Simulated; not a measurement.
End structure of NH3 on the 1x1 (110) surface of bcc W, one in a 2x2 cell, started at the site 'bridge W-W (span 2.8 Å)':

```yaml
crystal:
  lattice:
    - [5.51535, 0.00000, 0.00000]
    - [-1.83845, 5.19992, 0.00000]
    - [0.00000, 0.00000, 26.00000]
  atoms:
    - { symbol: W, position: [0.25000, 0.25000, 0.37289] }
    - { symbol: W, position: [0.25000, 0.75000, 0.37289] }
    - { symbol: W, position: [0.75000, 0.25000, 0.37289] }
    - { symbol: W, position: [0.75000, 0.75000, 0.37289] }
    - { symbol: W, position: [0.00000, 0.00000, 0.45653] }
    - { symbol: W, position: [0.00000, 0.50000, 0.45653] }
    - { symbol: W, position: [0.50000, 0.00000, 0.45653] }
    - { symbol: W, position: [0.50000, 0.50000, 0.45653] }
    - { symbol: W, position: [0.25095, 0.25075, 0.54329] }
    - { symbol: W, position: [0.24823, 0.75178, 0.54354] }
    - { symbol: W, position: [0.75192, 0.24809, 0.54357] }
    - { symbol: W, position: [0.74917, 0.74901, 0.54328] }
    - { symbol: W, position: [0.99986, 0.99993, 0.63160] }
    - { symbol: W, position: [0.00030, 0.50021, 0.62638] }
    - { symbol: W, position: [0.50006, 0.99968, 0.62637] }
    - { symbol: W, position: [0.50024, 0.49958, 0.62722] }
    - { symbol: N, position: [0.99529, 0.00357, 0.71985] }
    - { symbol: H, position: [0.17998, 0.06892, 0.73350] }
    - { symbol: H, position: [0.89968, 0.12380, 0.73197] }
    - { symbol: H, position: [0.90244, 0.82159, 0.73326] }
```

Slab: 20 atoms, 6.6 Å thick at the start under the adsorbate (thin: gaps and levels are the slab's own); k 6x6x1, smearing 0.1 eV, dipole-corrected; single point; no symmetry held, on the structure that PBE left; no spin, no spin-orbit, no U, no dispersion correction. At the end it is bonded to W. In PBE it is, or lies within 0.03 eV of, the lowest of the starts that converged; the order may differ at this level.

A negative adsorption energy means that the adsorbate is more stable on the surface than in its reference.

Problem. Estimate the change of the step from the bottom to the top vacuum level, against the clean slab that r2SCAN, at the PBE geometry returns for this input.

Solution. -2.34 eV

Problem. Give the work function of the top face at the level r2SCAN, at the PBE geometry.

Solution. 2.54 eV

Problem. Give the adsorption energy against NH3(g) at the same level at the level r2SCAN, at the PBE geometry.

Solution. -0.98 eV

Problem. Predict the change of the work function from r2SCAN, at the PBE geometry.

Solution. -2.35 eV
